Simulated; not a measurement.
The parent structure is P (space group Cmce, No. 64; layered, stacked along the Cartesian y axis; relaxed with 0.1 eV smearing).

```yaml
crystal:
  lattice:
    - [1.66147, -5.09300, 0.00000]
    - [1.66147, 5.09300, 0.00000]
    - [0.00000, 0.00000, 4.15785]
  atoms:
    - { symbol: P, position: [0.89346, 0.10654, 0.07150] }
    - { symbol: P, position: [0.10654, 0.89346, 0.92850] }
    - { symbol: P, position: [0.39346, 0.60654, 0.42850] }
    - { symbol: P, position: [0.60654, 0.39346, 0.57150] }
```

Cartesian axes are those of the cell as printed.

All numbers come from PBE-D3(BJ) (plane waves to 420 eV, PAW, scalar-relativistic without spin-orbit coupling), earlier PAW set.

Base values:

The pressure is 0.0 GPa.

Perturbation: uniaxial strain ε_zz = +2.23 %, all other strain components held at zero, atoms relaxed at fixed cell.

**Question.** Predict the new pressure and energy relative to the base.

**Answer.** The pressure (mean of the normal stresses, compression positive) goes from zero to -0.6 GPa; the energy increases by 1.1 meV/atom.

Stability against distortions was not tested.

The program is a code for electronic structure.
